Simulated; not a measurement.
## NaI: response to strain

Base system: NaI in the rock salt structure (space group Fm-3m, No. 225; a = 6.528 Å). Axes: x, y, z lie along the cube axes.

Strains are applied to the cell and any free atomic positions relax; under biaxial strain the out-of-plane vector relaxes too.

The values are results of PBE, PAW, 420 eV (spin-orbit coupling left out), not measurements.

Candidates:
(a) biaxial strain +2.08 %, plane normal [111], relaxed out of plane
(b) biaxial strain −2.50 %, plane normal [111], relaxed out of plane
(c) biaxial strain −0.83 %, plane normal [111], relaxed out of plane

Notes on the quantities. energy relative to the base: free energy F.

Order them by energy relative to the base, lowest first.

(c) biaxial strain −0.83 %, plane normal [111], relaxed out of plane (+0.4 meV/atom), (a) biaxial strain +2.08 %, plane normal [111], relaxed out of plane (+2.3 meV/atom), (b) biaxial strain −2.50 %, plane normal [111], relaxed out of plane (+3.8 meV/atom)

Whether these cells are dynamically stable was not tested.
